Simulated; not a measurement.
Base system: TaC in the rock salt structure (space group Fm-3m, No. 225; a = 4.4623 Å). Axes: x, y, z lie along the cube axes.

Method: Kohn–Sham DFT with the r2SCAN functional, run with PAW and 500 eV plane waves, no SOC.

Before the change:

The shortest interatomic distance is 4.216 bohr and the pressure is 0.0 GPa.

It is then changed as follows: the cell is stretched by 2.41 % along z with no lateral relaxation, atoms relaxed at fixed cell.

Q: What happens to the shortest interatomic distance, energy relative to the base and pressure?

A: The shortest interatomic distance remains 4.216 bohr; the energy goes up by 13 meV/atom; the pressure (mean of the normal stresses, compression positive) goes from zero to -7.3 GPa.

Without a gap, meshes like the base's 18×18×18 leave anisotropic stresses uncertain by several tenths of a GPa, and small strain energies with them. The cells carry an imposed strain or load. Whether these cells are dynamically stable was not tested. The final runs are not spin-polarised. An odd electron count without spin: TaC.
